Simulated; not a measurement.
## RbBr: response to strain

Take RbBr in the rock salt structure (space group Fm-3m, No. 225; a = 7.0177 Å) as the base. Axes: x, y, z lie along the cube axes.

Strains are applied to the cell and any free atomic positions relax; under biaxial strain the out-of-plane vector relaxes too.

Computed with PBE/PAW, no spin-orbit coupling.

| biaxial strain, plane normal [111], relaxed out of plane (%) | out-of-plane strain (%) |
|---|---|
| 0 | 0.00 |
| 0.42 | -0.43 |
| 0.83 | -0.87 |
| 1.25 | ? |
| 1.67 | -1.76 |
| 2.08 | -2.20 |
| 2.5 | -2.66 |

Problem. Fit ε⊥ = −νε + γε² (strains in %) to the rows shown and predict the withheld row.

Solution. Least squares on the printed values gives ν = 1.03 (the biaxial Poisson response) and γ = -0.012 (largest residual 0.01 %); this predicts -1.31 %, and the run gives -1.31 %, in agreement.

Whether these cells are dynamically stable was not tested.
